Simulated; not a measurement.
Energy of TiSi2 in a hypothetical AlB2-type structure (space group No. 191) less that of TiSi2 in the C49 structure (space group No. 63), by level of theory

No measured value is used here.

```csv
level (code),value (meV/atom)
PBE,321
PBEsol,320
PBE-D3(BJ),(withheld)
```

Problem. Some entries are withheld; supply them.

Solution. 
- PBE-D3(BJ), value (meV/atom): 312

Each level is taken at its own relaxed cell. The hypothetical cell has the atomic sites of AlB2 but is much shorter along c (under PBE a = 4.37 Å and c = 2.56 Å), which brings it close to the ω (UHg2) type. The program's density-functional and Hartree–Fock values are scalar-relativistic unless marked +SOC, with PAW data made under PBE.
